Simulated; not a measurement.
**What x(Hf) = 0.25, 4 atoms, P4/mmm (arrangement A) does to Ta**

Start from Ta in the bcc (W type) structure (space group Im-3m, No. 229; a = 3.320 Å).

The other end (x = 1) is Hf in the bcc (W type) structure (space group Im-3m, No. 229; a model cell): 22.30 Å³/atom, gap zero; this end may not be an ambient phase.

It is then changed as follows: Hf replaces 25.0 % of the Ta, ordered in a cell of 4 atoms (starting symmetry P4/mmm) and fully relaxed.

Method: DFT with PBE, PAW potentials and a 420 eV plane-wave cutoff, no spin-orbit coupling. k-mesh 14×14×7 (Γ-centred); smearing 0.05 eV (Fermi–Dirac), for the changed cell.

| quantity | base | changed | shift |
|---|---|---|---|
| volume per atom | 18.29 Å³ | 19.30 Å³ | +1.01 Å³ |
| density | 16.43 g/cm³ | 15.51 g/cm³ | -0.92 g/cm³ |
| shortest interatomic distance | 2.875 Å | 2.843 Å | -0.032 Å |
| band gap | zero | zero | – |
| mixing energy (to 0.01 eV only: unlike meshes or grids) | – | +0.03 eV/atom | – |
| deviation of the volume from the linear (Vegard-type) interpolation | – | +0.1 % | – |

Cost of the whole job for the changed cell (relaxation, final SCF and bands): roughly 2.8 core-minutes.

These are small ordered cells, not random alloys; other orderings at the same x differ. No phonon test of stability was made. The final runs are not spin-polarised. An odd electron count without spin: HfTa3. HfTa3 has a high density of states at the Fermi level and may be magnetic at this level. This is not the structure that Hf has at room temperature and ambient pressure.
